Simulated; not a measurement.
Consider ZnSe in the zinc blende structure (space group F-43m, No. 216; a = 5.733 Å). Axes: x, y, z lie along the cube axes.

Method: Kohn–Sham DFT with the PBE functional, run with PAW and 420 eV plane waves, no SOC.

Strains are applied to the cell and any free atomic positions relax; under biaxial strain the out-of-plane vector relaxes too.

One change was made to it. Results:

```csv
quantity,base,after
"valley order (the lowest conduction-band minima on the path, energy above the VBM, named in the base's zone)",Γ 1.15 eV; L along ⟨111⟩ 2.49 eV,Γ 1.11 eV; L along [1-1-1] 2.45 eV
shortest interatomic distance,2.482 Å,2.486 Å
```

**Question.** Which of these changes matches the shifts?
(A) biaxial strain +2.00 %, plane normal [001], relaxed out of plane
(B) biaxial strain −1.00 %, plane normal [001], relaxed out of plane
(C) biaxial strain −2.00 %, plane normal [001], relaxed out of plane
(D) biaxial strain +0.50 %, plane normal [001], relaxed out of plane
(E) biaxial strain −3.00 %, plane normal [001], relaxed out of plane

**Answer.** D, biaxial strain +0.50 %, plane normal [001], relaxed out of plane. For comparison, the valley order in the other runs: biaxial strain +2.00 %, plane normal [001], relaxed out of plane gives Γ 0.99 eV; L along [1-1-1] 2.35 eV; biaxial strain −2.00 %, plane normal [001], relaxed out of plane gives Γ 1.16 eV; L along [111] 2.44 eV; biaxial strain −1.00 %, plane normal [001], relaxed out of plane gives Γ 1.16 eV; L along [111] 2.47 eV; biaxial strain −3.00 %, plane normal [001], relaxed out of plane gives Γ 1.16 eV; L along [111] 2.40 eV.

The levels and masses belong to the bands next to the band gap. Stability against distortions was not tested.
